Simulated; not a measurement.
A junction of AlP and AlAs (zinc blende or diamond type) with the (001) plane, the lattice of GaAs, plain interfaces has a valence offset of +0.17 eV and a conduction offset of +0.40 eV (AlAs less AlP; cell of 6/6 layers).

Plane-wave PAW runs of the program at 420 eV without spin–orbit coupling: superlattices relaxed at PBE give the line-up of the potential, and HSE06 the edges of the strained bulks, on coarser meshes and at the points of PBE's edges. Conduction edges are the lowest valleys, and lattices are PBE's, which mostly lie over measured ones. Materials are held in the type named, stable or not, and perovskites are cubic and untilted by symmetry.

The pair is picked from cases where an offset moves by 0.05 eV or more; larger jumps than 0.2 eV per 1 % of strain, or 0.6 eV, are left out as doubtful line-ups.

**Question.** How do they change on going to the (110) plane (cell of 7/7 layers)?

**Answer.** The valence offset stays within 0.05 eV, at +0.19 eV, and the conduction offset moves by -0.14 eV to +0.26 eV.
